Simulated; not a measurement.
## CdS: strain along the normal

CdS (wurtzite, P6_3mc, 23.850 Å³/atom at rest, c along z) under an equal strain ε in the (0001) plane with the normal axis free, as in a coherent film. LDA in a plane-wave DFT program (PAW, default set), 420 eV, 9×9×5 Γ-centred mesh, Fermi-Dirac smearing 0.05 eV; ions are relaxed within the symmetry of each cell.

Here s stands for strain and y for normal strain.

| strain (%) | normal strain (%) |
|---|---|
| -1.20 | 1.18 |
| -0.60 | 0.59 |
| 0.00 | 0.00 |
| 0.60 | -0.57 |
| 1.20 | -1.16 |
| 3.00 | ? |

Fit y of the 5 rows that show it with a straight line. Means: s 0, y 0.008. About the means, the sum of products is -3.5040 and the sum of squares of s is 3.6000; the slope is their ratio. Least squares gives y = 0.008 - 0.9733·s. Residuals (row less fit): 0.004, -0.002, -0.008, 0.006, 0.000; standard error 0.006 (degrees of freedom: 3). The slope, -0.97 ± 0.00, is the elastic response of the normal axis, −2C13/C33.

Predict the withheld y at s = 3.00 from the fit, and compare with the calculation.

y = 0.008 - 0.9733 × 3.0 = -2.912%. The calculation gives -2.95%, 0.038% below the prediction (0.9 % of the range of y with this row included). The row lies outside the fitted rows, so this is an extrapolation. From the scatter of the fitted rows alone, a prediction at this place has a standard error of 0.012%, so the miss is 3.2 times that.

The slope steepens slightly from compression to tension, which a straight line can't follow. Rows are the converged runs of the series near zero and its far end; series whose fitted rows scatter by over a few per cent of the range, as at a crossing or softening among them, aren't shown in this form. Most that stay on the fit to the last digits aren't either.
